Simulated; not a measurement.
This concerns the energy of the planar defects of cell A: its excess over the perfect crystal divided by two times its cross-section, so a mean of the two. Reaction: 48 Al (fcc) → cell A.

Cell A: a periodic cell of Al (fcc, Fm-3m) with two planar defects parallel to (310), composition Al48, 25.8 Å² in cross-section and 31.6 Å long, its in-plane vectors held at the host's; spin state with PBE: run without spin, k-point mesh 9×6×1.
```yaml
crystal:
  lattice:
    - [4.04111, 0.00000, 0.00000]
    - [0.00000, 6.38956, 0.00000]
    - [0.00000, 0.00000, 31.64340]
  atoms:
    - { symbol: Al, position: [0.00000, 0.90831, 0.05497] }
    - { symbol: Al, position: [0.00000, 0.31322, 0.01474] }
    - { symbol: Al, position: [0.00000, 0.51174, 0.09525] }
    - { symbol: Al, position: [0.50000, 0.61378, 0.03439] }
    - { symbol: Al, position: [0.50000, 0.00511, 0.99910] }
    - { symbol: Al, position: [0.50000, 0.21288, 0.07717] }
    - { symbol: Al, position: [0.00000, 0.71071, 0.17755] }
    - { symbol: Al, position: [0.00000, 0.11018, 0.13689] }
    - { symbol: Al, position: [0.00000, 0.31128, 0.21814] }
    - { symbol: Al, position: [0.50000, 0.41081, 0.15737] }
    - { symbol: Al, position: [0.50000, 0.81079, 0.11689] }
    - { symbol: Al, position: [0.50000, 0.01086, 0.19832] }
    - { symbol: Al, position: [0.00000, 0.51199, 0.29971] }
    - { symbol: Al, position: [0.00000, 0.91149, 0.25895] }
    - { symbol: Al, position: [0.00000, 0.10910, 0.33913] }
    - { symbol: Al, position: [0.50000, 0.21261, 0.27948] }
    - { symbol: Al, position: [0.50000, 0.61168, 0.23897] }
    - { symbol: Al, position: [0.50000, 0.81073, 0.32103] }
    - { symbol: Al, position: [0.00000, 0.31581, 0.41701] }
    - { symbol: Al, position: [0.00000, 0.70969, 0.38242] }
    - { symbol: Al, position: [0.00000, 0.92420, 0.45849] }
    - { symbol: Al, position: [0.50000, 0.00866, 0.40166] }
    - { symbol: Al, position: [0.50000, 0.41463, 0.36142] }
    - { symbol: Al, position: [0.50000, 0.59605, 0.45590] }
    - { symbol: Al, position: [0.00000, 0.32467, 0.90166] }
    - { symbol: Al, position: [0.00000, 0.73729, 0.95590] }
    - { symbol: Al, position: [0.00000, 0.91870, 0.86142] }
    - { symbol: Al, position: [0.50000, 0.01752, 0.91701] }
    - { symbol: Al, position: [0.50000, 0.40913, 0.95849] }
    - { symbol: Al, position: [0.50000, 0.62364, 0.88242] }
    - { symbol: Al, position: [0.00000, 0.12072, 0.77948] }
    - { symbol: Al, position: [0.00000, 0.52260, 0.82103] }
    - { symbol: Al, position: [0.00000, 0.72165, 0.73897] }
    - { symbol: Al, position: [0.50000, 0.82134, 0.79971] }
    - { symbol: Al, position: [0.50000, 0.22423, 0.83913] }
    - { symbol: Al, position: [0.50000, 0.42185, 0.75895] }
    - { symbol: Al, position: [0.00000, 0.92253, 0.65737] }
    - { symbol: Al, position: [0.00000, 0.32247, 0.69832] }
    - { symbol: Al, position: [0.00000, 0.52254, 0.61689] }
    - { symbol: Al, position: [0.50000, 0.62262, 0.67755] }
    - { symbol: Al, position: [0.50000, 0.02205, 0.71814] }
    - { symbol: Al, position: [0.50000, 0.22315, 0.63689] }
    - { symbol: Al, position: [0.00000, 0.71956, 0.53439] }
    - { symbol: Al, position: [0.00000, 0.12046, 0.57717] }
    - { symbol: Al, position: [0.00000, 0.32822, 0.49910] }
    - { symbol: Al, position: [0.50000, 0.42502, 0.55497] }
    - { symbol: Al, position: [0.50000, 0.82159, 0.59525] }
    - { symbol: Al, position: [0.50000, 0.02012, 0.51474] }
```

Reference: Al (fcc, Fm-3m), 1 atom in the cell, the relaxed perfect crystal repeated, atoms not moved again, k-point mesh 9×6×55 on the run's own vectors.

All numbers come from an electronic-structure code, plane waves with PAW, the program's default PAW set, cutoff 420 eV, 500 eV for r2SCAN. The structures are at rest with PBE, within the held lattices; other levels are single points on them. Neutral cells; Fermi-Dirac smearing of at most 0.10 eV in the solids, energies taken to zero width. The lattices are those relaxed with PBE, so at other levels the solids can be strained, which adds to the spread. Larger cells are relaxed from a start prepared with the learned potential CHGNet, on a coarser mesh till forces fall under 0.03 eV/Å, which some starts already meet. A dispersion term (D3(BJ), or D4 for r2SCAN) was computed beside these levels and is taken off wherever the name lacks it. No zero-point or thermal terms. Cells are local rest points, mostly with their start's symmetry. Values are for these cell sizes. The meshes may leave some tens of mJ/m² unsettled. Cell A has symmetry Pmn2₁ within 0.02 Å and got no random move, so less symmetric positions, which may lie lower, weren't tried. Values are rounded to 10 mJ/m².

### Question
What value does PBE give?

### Answer
440 mJ/m², for 48 Al (fcc) → cell A.

### Question
What do the other levels give, and how wide is the spread?

### Answer
| Level | value (mJ/m²) | less PBE |
|---|---|---|
| r2SCAN | 600 | 160 |

The levels shown span 160 mJ/m², from PBE (440) to r2SCAN (600).
